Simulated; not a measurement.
**MoS2: response to strain**

The reference is MoS2 in the 2H-MoS2 type structure (space group P6_3/mmc, No. 194; a = 3.1494 Å, c = 12.0915 Å; layered, stacked along the Cartesian z axis). Axes: x lies along a and z along c of the hexagonal cell.

Strains are applied to the cell and any free atomic positions relax; under biaxial strain the out-of-plane vector relaxes too.

Calculations: PBE-D3(BJ) (plane waves to 420 eV, PAW, without spin-orbit coupling), earlier PAW set.

Notes on the quantities. pressure: mean of the normal stresses, compression positive.

| case | band gap | hole mass | shortest interatomic distance | pressure | gap character |
|---|---|---|---|---|---|
| base | 0.78 eV | 1.0 mₑ along c, 0.61 mₑ across (at Γ) | 4.535 bohr | -0.01 GPa | indirect, Γ → K–Γ (44 % along) |
| biaxial strain −4.47 %, plane normal [001], relaxed out of plane | 0.92 eV | 0.76 mₑ out of plane, 1.2 mₑ in plane (at Γ) | 4.485 bohr | 9.91 GPa | indirect, Γ → K–Γ (44 % along) |
| biaxial strain −3.15 %, plane normal [001], relaxed out of plane | 0.87 eV | 0.80 mₑ out of plane, 0.93 mₑ in plane (at Γ) | 4.498 bohr | 6.65 GPa | indirect, Γ → K–Γ (44 % along) |
| isotropic strain +0.86 % | 0.82 eV | 1.0 mₑ along c, 0.61 mₑ across (at Γ) | 4.548 bohr | -1.83 GPa | – |
| tensor shear ε_yz = −3.82 % | 0.75 eV | 0.57 mₑ along x, 0.65 mₑ along y, 1.0 mₑ along z (at Γ) | 4.531 bohr | 0.32 GPa | indirect, Γ → Γ–C (56 % along) |
| tensor shear ε_yz = −3.97 % | 0.74 eV | 0.57 mₑ along x, 0.65 mₑ along y, 1.0 mₑ along z (at Γ) | 4.531 bohr | 0.33 GPa | indirect, Γ → Γ–C (56 % along) |

Effective masses come from finite differences of ±0.01 Å⁻¹. Whether these cells are dynamically stable was not tested. Under tensor shear ε_yz = −3.97 % atoms moved by over 0.3 Å (layers or molecules slid or turned), so the response is not a plain elastic one. k-point labels follow each cell's own Brillouin zone.

The program is a quantum-chemistry and plane-wave code.
